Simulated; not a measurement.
```
CELL_PARAMETERS angstrom
      3.37198     0.00000     0.00000
     -1.68599     2.92022     0.00000
      0.00000     0.00000    32.78000
ATOMIC_POSITIONS crystal
  S  0.66667 0.33333 0.27947
  Ti 0.00000 0.00000 0.32314
  S  0.33333 0.66667 0.36658
  S  0.00000 0.00000 0.45651
  Ti 0.33333 0.66667 0.50000
  S  0.66667 0.33333 0.54348
  S  0.33333 0.66667 0.63342
  Ti 0.66667 0.33333 0.67687
  S  0.00000 0.00000 0.72054
```

Computed with PBE+D3(BJ) (plane waves to 420 eV, PAW). Scalar-relativistic, without spin–orbit coupling; the runs are not spin-polarised. Its k-point mesh 15×15×1, Fermi–Dirac width 0.05 eV. A dipole correction is on.

**Question.** Name the layers and their stacking, and give its main results.

**Answer.** 3 layers of TiS2, started at parallel, shifted by (1/3,2/3) (TiS2 octahedral (1T); facing atoms over hollows or bridges).
```
Property                                                                Value
-----------------------------------------------------------  ----------------
step of the vacuum level across the stack (top less bottom)           0.00 eV
work functions of the lower and upper faces                  5.85 and 5.85 eV
```
